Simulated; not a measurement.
## Point defects in PtS2

Base system: a 30-atom supercell of PtS2 in the CdI2 type structure (space group P-3m1, No. 164; a = 3.559 Å, c = 4.385 Å; layered) at its relaxed geometry. At this level the layers are pulled too close together: c is much shorter than in real PtS2, and the host comes out metallic, whereas real PtS2 is a semiconductor. The values below are for this collapsed, metallic host.

One neutral defect a cell, atoms relaxed at fixed cell.

Method: PBEsol-D3(BJ), PAW, 420 eV (scalar-relativistic without spin-orbit coupling).

| change | largest displacement of a host atom from its site in the perfect cell | pressure |
|---|---|---|
| perfect supercell | – | 0.0 GPa |
| Hg on a Pt site | 0.20 Å | 1.9 GPa |
| Bi on a Pt site | 0.24 Å | 3.6 GPa |
| Pt vacancy, symmetric start | 0.36 Å | -1.4 GPa |

The cell is small, so the values are those of an ordered compound at a high defect concentration; dilute-limit values will differ. Defects with a symmetric start kept the site's symmetry and may sit on a saddle; the others started slightly shaken. The final runs are not spin-polarised.
